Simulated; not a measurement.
Worked sum: formation energy of the neutral 2 H_i in WO3 (Pbca)

Subject: the formation energy of the neutral 2 H_i in WO3 (Pbca). Reaction: 8 WO3 (Pbca) + H2 (gas) → cell A.

A: a supercell of 32 sites of WO3 (Pbca) with two times H off the lattice sites (1 O at 0.98 Å); the closest two of these centres are 5.6 Å apart; the host is a cell whose start was taken from, or built on, an entry of a structure database, and that this text hasn't matched to a measured one; partly filled levels (a metallic host or states in the gap) with PBE; spin state with PBE: run without spin.

Method: PAW, neutral cells at 0 K with nuclei at rest, on structures from PBE. The program runs with its PAW set soft_1. Other levels take these structures. The lattices are those relaxed with PBE, so at other levels the solids can be strained, which adds to the spread. Larger cells are relaxed from a start prepared with the learned potential CHGNet, on a coarser mesh till forces fall under 0.03 eV/Å, which some starts already meet. A dispersion term (D3(BJ), or D4 for r2SCAN) was computed beside these levels and is taken off wherever the name lacks it. Space groups of crystals are read within 0.01 Å. The runs are scalar-relativistic, without spin-orbit coupling. No Hubbard U is applied. The cell is small for its defects, so this is an ordered compound on the host's lattice rather than an isolated defect. The value holds for the reservoirs listed; other chemical potentials shift it.

Total energies of the cells in eV, at zero smearing width. They compare only within one column; the weights balance every element.

```csv
cell,atoms,weight,PBE,PBEsol
A: WO3:2 H_i,34,+1,-96748.12042,-95561.81086
WO3 (Pbca),32,−1,-96716.24970,-95529.96281
H2 (gas),2,−1,-31.74397,-31.21739
```

PBE: (-96748.12042) − (-96716.24970) − (-31.74397) = -0.127 eV.

PBEsol: (-95561.81086) − (-95529.96281) − (-31.21739) = -0.631 eV.
